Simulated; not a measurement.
A geometry from early in the relaxation of N on the 1x1 (0001) surface of corundum (cut with top plane Al), one in a 1x1 cell, started at the site 'top O'.

Host crystal: corundum, with a band gap (PBE, scalar-relativistic without spin-orbit coupling).

```yaml
crystal:
  lattice:
    - [4.80875, 0.00000, 0.00000]
    - [-2.40438, 4.16450, 0.00000]
    - [0.00000, 0.00000, 27.50000]
  atoms:
    - { symbol: Al, position: [0.66667, 0.33333, 0.37743] }
    - { symbol: O, position: [0.65631, 0.68187, 0.38078] }
    - { symbol: O, position: [0.31813, 0.97443, 0.38078] }
    - { symbol: O, position: [0.02557, 0.34369, 0.38078] }
    - { symbol: Al, position: [0.00000, 0.00000, 0.41229] }
    - { symbol: Al, position: [0.33333, 0.66667, 0.42276] }
    - { symbol: O, position: [0.31288, 0.31024, 0.45957] }
    - { symbol: O, position: [0.99736, 0.68712, 0.45957] }
    - { symbol: O, position: [0.68976, 0.00264, 0.45957] }
    - { symbol: Al, position: [0.66667, 0.33333, 0.49258] }
    - { symbol: Al, position: [0.00000, 0.00000, 0.50742] }
    - { symbol: O, position: [0.97691, 0.33070, 0.54043] }
    - { symbol: O, position: [0.66930, 0.64621, 0.54043] }
    - { symbol: O, position: [0.35379, 0.02309, 0.54043] }
    - { symbol: Al, position: [0.33333, 0.66667, 0.57724] }
    - { symbol: Al, position: [0.66667, 0.33333, 0.58771] }
    - { symbol: O, position: [0.64110, 0.98964, 0.61922] }
    - { symbol: O, position: [0.34854, 0.35890, 0.61922] }
    - { symbol: O, position: [0.01036, 0.65146, 0.61922] }
    - { symbol: Al, position: [0.00000, 0.00000, 0.62257] }
    - { symbol: N, position: [0.64110, 0.98964, 0.66984] }
```

Slab: 21 atoms, 6.7 Å thick at the start under the adsorbate (thin: gaps and levels are the slab's own); k 6x6x1, smearing 0.01 eV, dipole-corrected; one frame; no symmetry held; spin-polarised, no spin-orbit, no U, no dispersion correction.

Q: Which of the free atoms feel forces over three tenths of the largest in PBE, and what are they? Held atoms (counted from 1): 1, 2, 3, 4, 5, 6, 7, 8, 9.

A: 

```csv
atom,Fx (eV/Å),Fy,Fz
O17,-1.90,-0.14,-4.74
Al20,1.25,0.00,4.09
N21,1.63,-0.02,3.18
Al16,-0.86,1.46,-0.06
```
